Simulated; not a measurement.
A self-consistent single point of MgH₂ (P1, 6 atoms in the cell) with the unnamed code.

Method: PBE0, default PAW files made with PBE (plane waves; the unnamed code).

```
CELL_PARAMETERS angstrom
      4.47669     0.00000     0.00000
      0.00000     4.47669     0.00000
      0.00000     0.00000     2.99254
ATOMIC_POSITIONS crystal
  Mg 0.50411 0.48857 0.47745
  Mg 0.01174 0.01331 0.00468
  H  0.68590 0.68240 0.99716
  H  0.29545 0.31195 0.01385
  H  0.80524 0.20249 0.49458
  H  0.19756 0.80128 0.51228
```

Reference input (self-consistent single point, DFT, PBE0, plane waves, default PAW files made with PBE): basis.ecutwfc = 420 eV; kpoints.mp_grid.grid = 4 4 6; hamiltonian.xc = pbe0; hamiltonian.pseudopotentials = {kind: paw} (the program's default PAW files); scf.occupations.method = fixed. This run's input differs from it in these lines:

Unnamed-code input:
```diff
@@ -16,3 +16,3 @@
 kpoints:
-  mp_grid: { grid: [4, 4, 6] }
+  mp_grid: { grid: [4, 4, 5] }
 hamiltonian:
```

Output (repeated stretches shortened):

```
   [... inner SCF lines left out ...]
SCF 1 stopped early in 2 iterations: F = -3912.093062 eV  dr2 = 1.51e-5
Functional: x = 0.75 pbe(κ = 0.804, μ = 0.2195149727645171) + 0.25 exact, c = pbe(β = 0.06672455060314922)
Exchange kernel: α = 0.2500, full range, Wigner–Seitz truncation, v(0) = 9715.4262 eV·Å³, q-mesh 4×4×5, nearest image of the exchange supercell L = 14.96 Å, …
SCF 2 stopped early in 7 iterations: F = -3913.341126 eV  dr2 = 6.75e-7
hybrid outer 1: dexx = +5.302e-3 eV, tail = 6.00e-5 eV
Exchange kernel: α = 0.2500, full range, Wigner–Seitz truncation, v(0) = 9715.4262 eV·Å³, q-mesh 4×4×5, nearest image of the exchange supercell L = 14.96 Å, …
SCF 3 converged in 4 iterations: F = -3913.341065 eV  dr2 = 1.29e-9
hybrid outer 2: dexx = +4.719e-7 eV, tail = 2.80e-8 eV, Δε = 2.56e-3 eV (about 1.19e-4 eV left of the loop's levels), ΔF = 3.96e-4 eV/Å (tail 2.46e-4)
hybrid SCF converged: 2 outer / 11 inner (+2 warm-up), last move |dexx| = 4.72e-7 eV, tail = 2.80e-8 eV
Stability not checked (fock_operator)
Free energy (F): -3913.341066 eV
Frozen-core exchange: fock
Internal energy: -3913.341066 eV  (E = F + TS)
E sigma→0 (E₀):  -3913.341066 eV
Fermi energy:    0.822124 eV
--- Forces (eV/Å), atoms counted from 1 ---
  atom   1  Mg    -0.12327560     0.39250613     0.50651380
  atom   2  Mg    -0.33151062    -0.53989559    -0.02885286
  atom   3  H      0.31261994     0.33461894    -0.16376801
  atom   4  H      0.07380372    -0.05023169    -0.31837213
  atom   5  H      0.12975526    -0.24194202     0.09873733
  atom   6  H     -0.06133554     0.10498348    -0.09423551
--- Stress (GPa, compression-positive) ---
        1.065136       0.277372       0.022239
        0.277371       0.854743       0.187374
        0.022235       0.187377       0.792951
  P = ⅓ Tr σ = 0.9043 GPa (9.043 kbar)
  The stress holds the Pulay correction. Without it, at fixed plane waves, as pw.x and ABINIT print it: P = 0.7938 GPa
```

The run converged, with 13 iterations in all over 3 SCF loops. Against the reference run the free energy is nearly the same (within 1 meV/atom), the pressure stays at 0.90 GPa, the largest force stays at 0.653 eV/Å and the gap on the mesh goes from 5.650 to 6.059 eV.

The starting cell comes from a database of computed structures (which also holds hypothetical and non-ambient phases and stackings), without a prior relaxation at this level. Its atoms were displaced at random from the sites of space group no. 136. The unnamed code's pressure includes its estimate of the finite-basis (Pulay) stress. Another mesh or the band path of this cell gives a smaller gap, so this value is not converged in the mesh.

Cost on one core of a shared machine: roughly 2 min.
